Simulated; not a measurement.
(SrTe)5/(BaS)13 rock salt (001) superlattice on BaS

A (001) superlattice of 5 layers of SrTe and 13 of BaS (both in the rock salt type), in-plane lattice that of BaS; the cell holds Sr5Te5Ba13S13.

Computed with PBE (plane waves to 420 eV, PAW). No spin–orbit coupling; with elements this heavy it can move edges by tenths of an eV. Its k-point mesh 5×5×1, Fermi–Dirac width 0.01 eV.

- period: 58.82 Å
- in-plane lattice vector: 4.546 Å
- strain of bulk SrTe held on this lattice, in plane and along the normal: -4.34 %, then +1.26 %
- PBE gap of the superlattice over the mesh and listed points off it: 1.13 eV
- band offsets: not given, since the middle of a layer isn't like its bulk (the averaged potential bends, or planes rumple or pair)

```xyz
36
Lattice="4.5457 0.0000 0.0000 0.0000 4.5457 0.0000 0.0000 0.0000 58.8199" Properties=species:S:1:pos:R:3 pbc="T T T"
Sr     0.0000     0.0000    -0.0444
Te     2.2728     2.2728     0.1289
Sr     2.2728     2.2728     3.4899
Te     0.0000     0.0000     3.4333
Sr     0.0000     0.0000     6.8649
Te     2.2728     2.2728     6.8649
Sr     2.2728     2.2728    10.2400
Te     0.0000     0.0000    10.2966
Sr     0.0000     0.0000    13.7743
Te     2.2728     2.2728    13.6009
Ba     2.2728     2.2728    17.0309
S      0.0000     0.0000    16.9497
Ba     0.0000     0.0000    20.1963
S      2.2728     2.2728    20.2207
Ba     2.2728     2.2728    23.4233
S      0.0000     0.0000    23.4159
Ba     0.0000     0.0000    26.6337
S      2.2728     2.2728    26.6360
Ba     2.2728     2.2728    29.8484
S      0.0000     0.0000    29.8477
Ba     0.0000     0.0000    33.0615
S      2.2728     2.2728    33.0617
Ba     2.2728     2.2728    36.2749
S      0.0000     0.0000    36.2749
Ba     0.0000     0.0000    39.4883
S      2.2728     2.2728    39.4881
Ba     2.2728     2.2728    42.7014
S      0.0000     0.0000    42.7021
Ba     0.0000     0.0000    45.9161
S      2.2728     2.2728    45.9138
Ba     2.2728     2.2728    49.1265
S      0.0000     0.0000    49.1339
Ba     0.0000     0.0000    52.3535
S      2.2728     2.2728    52.3291
Ba     2.2728     2.2728    55.5189
S      0.0000     0.0000    55.6001
```
